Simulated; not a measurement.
The structure below was relaxed with PBEsol-D3(BJ), no SOC, earlier PAW set.

Space group Pnma (No. 62); a = 9.646 Å, b = 3.197 Å, c = 4.247 Å, α = β = γ = 90.00°

```csv
atom,site,symmetry,x,y,z
Mo,4c,.m.,0.0919,0.2500,0.0935
Se,4c,.m.,0.3617,0.2500,0.0902
```

Task: Write out a cell with all atoms.

Result: 
```
MoSe
1.0
    9.64615     0.00000     0.00000
    0.00000     3.19701     0.00000
    0.00000     0.00000     4.24710
Mo Se
4 4
Direct
  0.09188   0.25000   0.09353
  0.40812   0.75000   0.59353
  0.90812   0.75000   0.90647
  0.59188   0.25000   0.40647
  0.86173   0.25000   0.40982
  0.63827   0.75000   0.90982
  0.13827   0.75000   0.59018
  0.36173   0.25000   0.09018
```
This is the conventional cell.

No phonon test of stability was made. The final runs are not spin-polarised. The cell was made from SnSe by this change: Sn → Mo; the result is a hypothetical phase, not in the database extracts checked. MoSe changed shape or symmetry markedly on relaxing and may have left the parent's structure type. The D3 term's C6 switches between coordination references near this geometry, which can add small steps to energies.
